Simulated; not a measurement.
This concerns the strain energy of Si, cell A over cell B. The value is E(A) − E(B), in meV per atom.

A: Si (distorted diamond, Imma), 4 atoms in the cell, strained: lattice held at the given values, k-point mesh 6×8×8 on the run's own vectors.
```
Si
1.0
    5.42050     0.00000     0.00000
    0.00000     3.83287     0.00000
    0.00000     0.00000     3.84774
Si
4
Direct
  0.99979   0.00000   0.00000
  0.25021   0.50000   0.00000
  0.49979   0.50000   0.50000
  0.75021   0.00000   0.50000
```

B: Si (diamond, Fd-3m), 2 atoms in the cell, k-point mesh 10×10×10 on the run's own vectors.
```
CELL_PARAMETERS angstrom
      0.00000     2.73499     2.73499
      2.73499     0.00000     2.73499
      2.73499     2.73499     0.00000
ATOMIC_POSITIONS crystal
  Si 0.75000 0.75000 0.75000
  Si 0.50000 0.50000 0.50000
```

Plane-wave PAW calculations with the program, its default PAW set, cutoff 420 eV, 500 eV for r2SCAN. The structures are at rest with PBE, within the held lattices; other levels are single points on them. HSE06 runs on coarser k-point meshes, mended by the PBE difference between the two meshes. Neutral cells; Fermi-Dirac smearing of at most 0.05 eV in the solids, energies taken to zero width. The lattices are those relaxed with PBE or held as stated, so at other levels B is strained too, and the sign tells which of the two fixed cells suits a level better, not which phase is stable. A dispersion term (D3(BJ), or D4 for r2SCAN) was computed beside these levels and is taken off wherever the name lacks it. Static lattices, no vibrational contributions.

Levels: PBE, PBE+D3(BJ), LDA, RPBE, r2SCAN, HSE06.

Q: Say for each level which of the two fixed cells is lower in energy.

A: Si (diamond, Fd-3m) (B): PBE (4), RPBE (8); Si (distorted diamond, Imma) (A): PBE+D3(BJ) (-4), LDA (-7), HSE06 (-3); too close to call: r2SCAN (0) (values in meV/atom; within 2 meV/atom of zero counts as too close to call). The levels span 15 meV/atom, from LDA (-7) to RPBE (8). They disagree on the sign because A is the denser cell and B has PBE's own lattice: levels that favour a smaller volume than PBE pull A down. With its lattice relaxed at each level, undistorted diamond would be the lower.
